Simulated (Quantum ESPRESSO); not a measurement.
## Quantum ESPRESSO run on Cr (P-3m1, 2 atoms in the cell): self-consistent single point

Computed with LDA (PZ), GBRV 1.5 ultrasoft (LDA) pseudopotentials (plane waves; Quantum ESPRESSO 7.5).

Input:

```fortran
&control
 calculation = 'scf',
 outdir = './tmp/',
 pseudo_dir = './',
 tprnfor = .true.,
 tstress = .true.,
/
&system
 ibrav = 0,
 nat = 2,
 ntyp = 1,
 ecutwfc = 50,
 ecutrho = 400,
 occupations = 'smearing',
 smearing = 'gaussian',
 degauss = 0.0073499,
/
&electrons
 conv_thr = 1.0d-10,
 mixing_beta = 0.3,
/
ATOMIC_SPECIES
Cr    51.9961  cr_lda_v1.5.uspp.F.UPF
ATOMIC_POSITIONS crystal
Cr    0.3333333333    0.6666666667    0.2611900000
Cr    0.6666666667    0.3333333333    0.7500000000
K_POINTS automatic
9 9 5  0 0 0
CELL_PARAMETERS angstrom
   2.4362588936     0.0000000000     0.0000000000
  -1.2181294468     2.1098620921     0.0000000000
   0.0000000000     0.0000000000     4.4682050000
```

The program printed (abridged):

```
     Message from routine setup:
     using ibrav=0 with symmetry is DISCOURAGED, use correct ibrav instead
     G-vector sticks info
     --------------------
     sticks:   dense  smooth     PW     G-vecs:    dense   smooth      PW
     Sum         583     295     91                20927     7365    1335

     bravais-lattice index     =            0
     lattice parameter (alat)  =       4.6039  a.u.
     unit-cell volume          =     154.9913 (a.u.)^3
     number of atoms/cell      =            2
     number of atomic types    =            1
     number of electrons       =        28.00
     number of Kohn-Sham states=           18
     kinetic-energy cutoff     =      50.0000  Ry
     charge density cutoff     =     400.0000  Ry
     scf convergence threshold =      1.0E-10
     mixing beta               =       0.3000
     number of iterations used =            8  plain     mixing
     Exchange-correlation=  SLA  PZ   NOGX NOGC
                           (   1   1   0   0   0   0   0)

     crystal axes: (cart. coord. in units of alat)
               a(1) = (   1.000000   0.000000   0.000000 )
               a(2) = (  -0.500000   0.866025   0.000000 )
               a(3) = (   0.000000   0.000000   1.834044 )

     reciprocal axes: (cart. coord. in units 2 pi/alat)
               b(1) = (  1.000000  0.577350 -0.000000 )
               b(2) = (  0.000000  1.154701  0.000000 )
               b(3) = (  0.000000 -0.000000  0.545243 )

     ./cr_lda_v1.5.uspp.F.UPF
     Pseudo is Ultrasoft + core correction, Zval = 14.0
     Using radial grid of  857 points,  6 beta functions with:
     Q(r) pseudized with  8 coefficients,  rinner =    0.950   0.950   0.950
                                                       0.950   0.950

     atomic species   valence    mass     pseudopotential
     Cr               14.00    51.99610     Cr( 1.00)

      6 Sym. Ops. (no inversion) found

   Cartesian axes

     site n.     atom                  positions (alat units)
         1        Cr     tau(   1) = (  -0.0000000   0.5773503   0.4790338  )
         2        Cr     tau(   2) = (   0.5000000   0.2886751   1.3755327  )

     number of k points=    50  Gaussian smearing, width (Ry)=  0.0073
                       cart. coord. in units 2pi/alat
        k(    1) = (   0.0000000   0.0000000   0.0000000), wk =   0.0049383
        k(    2) = (   0.0000000   0.0000000   0.1090487), wk =   0.0098765
        k(    3) = (   0.0000000   0.0000000   0.2180973), wk =   0.0098765
   [... 47 lines left out ...]

     Dense  grid:    20927 G-vectors     FFT dimensions: (  30,  30,  54)

     Smooth grid:     7365 G-vectors     FFT dimensions: (  24,  24,  40)

     Initial potential from superposition of free atoms

     starting charge      26.0000, renormalised to      28.0000

     negative rho (up, down):  1.353E-03 0.000E+00

     Self-consistent Calculation

     iteration #  1     ecut=    50.00 Ry     beta= 0.30
     Davidson diagonalization with overlap
     ethr =  1.00E-02,  avg # of iterations =  3.7

     negative rho (up, down):  2.041E-03 0.000E+00

     total energy              =    -350.48005617 Ry
     estimated scf accuracy    <       3.90304778 Ry

     iteration #  2     ecut=    50.00 Ry     beta= 0.30
     Davidson diagonalization with overlap
     ethr =  1.00E-02,  avg # of iterations =  2.0

     negative rho (up, down):  2.123E-03 0.000E+00

     total energy              =    -350.79725919 Ry
     estimated scf accuracy    <       0.25818691 Ry

     iteration #  3     ecut=    50.00 Ry     beta= 0.30
     Davidson diagonalization with overlap
     ethr =  9.22E-04,  avg # of iterations =  3.8

     negative rho (up, down):  1.685E-03 0.000E+00

     total energy              =    -350.89345154 Ry
     estimated scf accuracy    <       0.06578472 Ry

   [... 12 blocks of this kind left out ...]

     iteration # 16     ecut=    50.00 Ry     beta= 0.30
     Davidson diagonalization with overlap
     ethr =  2.21E-12,  avg # of iterations =  3.9

     negative rho (up, down):  1.295E-03 0.000E+00

     total energy              =    -350.91625845 Ry
     estimated scf accuracy    <          5.8E-10 Ry

     iteration # 17     ecut=    50.00 Ry     beta= 0.30
     Davidson diagonalization with overlap
     ethr =  2.08E-12,  avg # of iterations =  2.0

     negative rho (up, down):  1.295E-03 0.000E+00

     End of self-consistent calculation

          k = 0.0000 0.0000 0.0000 (   931 PWs)   bands (ev):

   -51.8175 -51.6846 -23.8487 -23.1163 -22.8493 -22.8493 -22.7848 -22.7848
    11.3903  14.8619  17.6312  18.7351  18.7351  18.7649  19.0509  19.0509
    20.3129  20.3129

          k = 0.0000 0.0000 0.1090 (   919 PWs)   bands (ev):

   -51.8054 -51.6968 -23.7821 -23.1868 -22.8435 -22.8435 -22.7907 -22.7907
    11.7475  14.6989  17.5186  18.1408  18.7170  18.7170  18.9816  18.9816
    20.4690  20.4690

   [... 48 blocks of this kind left out ...]

     the Fermi energy is    19.1416 ev

!    total energy              =    -350.91625845 Ry
     estimated scf accuracy    <          4.0E-11 Ry
     smearing contrib. (-TS)   =      -0.00088777 Ry
     internal energy E=F+TS    =    -350.91537068 Ry

     The total energy is F=E-TS. E is the sum of the following terms:
     one-electron contribution =    -115.52379531 Ry
     hartree contribution      =      73.84005823 Ry
     xc contribution           =     -44.37387936 Ry
     ewald contribution        =    -264.85775424 Ry

     convergence has been achieved in  17 iterations

     negative rho (up, down):  1.295E-03 0.000E+00

     Forces acting on atoms (cartesian axes, Ry/au):

     atom    1 type  1   force =     0.00000000    0.00000000   -0.02111069
     atom    2 type  1   force =     0.00000000    0.00000000    0.02111069

     Total force =     0.029855     Total SCF correction =     0.000002

     negative rho (up, down):  1.295E-03 0.000E+00
          total   stress  (Ry/bohr**3)                   (kbar)     P=      -64.17
  -0.00024995   0.00000000   0.00000000          -36.77        0.00        0.00
   0.00000000  -0.00024995   0.00000000            0.00      -36.77        0.00
   0.00000000   0.00000000  -0.00080871            0.00        0.00     -118.96

   JOB DONE.
```

The run converged in 17 iterations.

The starting cell comes from a database of computed structures (which also holds hypothetical and non-ambient phases and stackings), without a prior relaxation at this level. Its lattice was rescaled by up to half a per cent. One atom was moved a little off its site on purpose, which lowers the symmetry from hexagonal close-packed (P6₃/mmc) to P-3m1. This isn't chromium's stable phase, which is body-centred cubic. Spin polarisation is off. With a pressure of about -6 GPa the cell is away from its equilibrium volume at this level.
